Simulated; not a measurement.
The parent structure is BP in the zinc blende structure (space group F-43m, No. 216; a = 4.5484 Å). Axes: x, y, z lie along the cube axes.

Calculations: plane-wave PAW DFT at the PBE level (unnamed code 420 eV), without spin-orbit coupling.

Base values:

- Band gap: 1.25 eV

Modification: biaxial strain +0.50 %, plane normal [001], relaxed out of plane (Cartesian); in-plane vectors clamped, the third vector and the atoms free.

How does this affect the hole mass?

The hole mass is 0.33 mₑ out of plane, 0.25 mₑ in plane (at Γ).

How does this affect the band gap?

The band gap decreases by 0.095 eV (1.25 eV → 1.15 eV).

Estimate the effect on the in-plane stress.

The mean in-plane stress (compression positive) comes out as -1.9 GPa.

Effective masses come from finite differences of ±0.01 Å⁻¹. Whether these cells are dynamically stable was not tested.
